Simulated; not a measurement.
Input and output of a relaxation of cell and atoms for Fe (Fm-3m, 1 atom in the cell).

Computed with LDA (PW92), default PAW files made with PBE (plane waves).

```yaml
crystal:
  lattice:
    - [0.00000, 1.81133, 1.81133]
    - [1.81133, 0.00000, 1.81133]
    - [1.81133, 1.81133, 0.00000]
  atoms:
    - { symbol: Fe, position: [0.00000, 0.00000, 0.00000], spin: 4.0 }
```
(The spins are starting values, not results.)

Reference input (self-consistent single point, DFT, LDA (PW92), plane waves, default PAW files made with PBE): basis.ecutwfc = 30.9 Ry; kpoints.mp_grid.grid = 11 11 11; hamiltonian.xc = lda; hamiltonian.pseudopotentials = {kind: paw} (the program's default PAW files); magnetization.spin_polarized = true; scf.occupations.method = cold; scf.occupations.width = 0.0037 Ry. This run's input differs from it in these lines:

```diff
@@ -22,2 +22,5 @@
     width: 0.0037 Ry
+relax:
+  cell:
+    p_target: 2.0 GPa
 output:
```

Output, abridged:

```
   [... SCF lines of the steps left out ...]
relax step   1: F+E_penalty+E_count = -4419.66111751 eV  Δ(F+E_penalty+E_count) = +0.000e0 eV  max|allowed force component| = 0.000e0 eV/Å  Δτ_max = 0.0000 Å  P = -13.726 GPa  Ω = 11.886 Å³  (23 SCF iters, dr2 threshold 1.00e-7 eV, accepted)
relax step   2: F+E_penalty+E_count = -4419.78980169 eV  Δ(F+E_penalty+E_count) = -1.287e-1 eV  max|allowed force component| = 0.000e0 eV/Å  Δτ_max = 0.0000 Å  P = -33.163 GPa  Ω = 11.239 Å³  energy of the carried Pulay correction = +7.127e-4 eV  [...]
   [... lines left out ...]
relax step   8: F+E_penalty+E_count = -4420.00818226 eV  Δ(F+E_penalty+E_count) = +4.131e-5 eV  max|allowed force component| = 0.000e0 eV/Å  Δτ_max = 0.0000 Å  P = +2.001 GPa  Ω = 9.539 Å³  energy of the carried Pulay correction = +6.271e-6 eV  (8 [...]
relax step   9: F+E_penalty+E_count = -4420.00818226 eV  Δ(F+E_penalty+E_count) = +1.819e-12 eV  max|allowed force component| = 0.000e0 eV/Å  Δτ_max = 0.0000 Å  P = +2.000 GPa  Ω = 9.539 Å³  stress off target by 3.14e-4 GPa  SCF on the basis [...]
basis re-selected at this cell: Δ(F+E_penalty+E_count) = +1.819e-12 eV, ΔP = -0.002 GPa vs the last step
the relaxation's final electronic state is not compared with the one that a single-point calculation of its input finds at the relaxed geometry …
Stability not checked (fill_not_monotonic)
Magnetization: -0.0000 μB (8.0000 up, 8.0000 down)
   [... lines left out ...]
Absolute magnetization: 0.0000 μB (∫|ρ↑−ρ↓|, with the PAW one-centre terms)
Free energy (F): -4420.008182 eV
Fermi energy:    22.271862 eV
   [... lines left out ...]
to start a new deck from the relaxed geometry:
  cell:  # Å, volume = 9.5395 Å³
    - [-1.2973293635235404e-33, 1.6833122523541753, 1.6833122523541753]
    - [1.6833122523541753, -6.062697818910464e-34, 1.6833122523541753]
    - [1.6833122523541753, 1.6833122523541753, -2.802454618092574e-34]
  atoms:
    - { symbol: Fe, position: [0.0, 0.0, 0.0] }
```

The run converged.  The full log also holds: “iter 58 did not close the SCF: its close was put off for a magnetic moment that had not settled (scf_convergence_deferred on its scf_iter line)”. The full log also holds: “iter 59 did not close the SCF: its close was put off for a magnetic moment that had not settled (scf_convergence_deferred on its scf_iter line)”.

Summary of the result:
| Property | Result |
|---|---|
| Free energy E − TS (on the zero of these files) | -4420.0082 eV |
| Fermi level (on the code's own zero) | 22.27 eV |
| Pressure | 2.00 GPa |
| Size of the cell's spin moment | 0.00 μB |
| Final cell | a = b = c = 2.3806 Å, α = β = γ = 60.00° |
| Final volume per atom | 9.54 Å³ |
| Relaxation steps | 9 |

The starting cell comes from a database of published, mostly measured structures (it also holds non-ambient and calculated ones), without a prior relaxation at this level. The starting moments vanished: the run ended non-magnetic, which need not be the lowest state. The program warned that a starting moment was not kept. The relaxation keeps the symmetry of its start, so its end need not be a minimum. The program's pressure includes its estimate of the finite-basis (Pulay) stress.

Keys are those of the program.
